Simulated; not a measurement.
Bond-angle distributions (per cent of the angles at each element, bins of 10°) of a relaxed model of amorphous carbon (C$_{128}$) at 2.58 g/cm³. Method: PBE, scalar-relativistic without spin-orbit coupling (plane waves to 420 eV, PAW). In the spin-polarised cell the level spacing at the Fermi energy can part levels of unlike spin.

It comes from a melt-quench run on a machine-learned potential (CHGNet), relaxed afterwards by DFT. The hot cell started wider than the set density and was brought back towards it in steps. It is the lowest in DFT energy of 4 quenches. It is a model cell: composition and starting density were chosen by hand, and all elements were melted together. No dispersion term was used. A short ab initio anneal came between quench and relaxation. Its density started from a set value of 2.76 and ended at 2.58 g/cm³. The quench (nominally 1600 K/ps over its main leg) was far faster than any real one, so the model tends to hold more defects than a real film. A cell of this size samples the disorder only roughly. The volume was held where the preparation left it and the shape relaxed, at a PBE pressure of 6.9 GPa. Stress components on the final sampling reach 7.0 GPa. On a 2×2×2 Γ-centred mesh force components of up to 0.17 eV/Å stay, since the relaxation ran on one k-point at (1/4, 1/4, 1/4).

Bonds are counted up to C-C 1.82 Å.

```json
[
 {"angle (°)": "50-60", "at C": "1"},
 {"angle (°)": "60-70", "at C": "1"},
 {"angle (°)": "70-80", "at C": "0"},
 {"angle (°)": "80-90", "at C": "3"},
 {"angle (°)": "90-100", "at C": "6"},
 {"angle (°)": "100-110", "at C": "22"},
 {"angle (°)": "110-120", "at C": "34"},
 {"angle (°)": "120-130", "at C": "23"},
 {"angle (°)": "130-140", "at C": "7"},
 {"angle (°)": "140-150", "at C": "2"},
 {"angle (°)": "150-160", "at C": "0"},
 {"angle (°)": "160-170", "at C": "0"},
 {"angle (°)": "170-180", "at C": "0"}
]
```

They go with these counts of neighbours within the cut-offs, cation contacts included: C mean 3.3, most often 3.
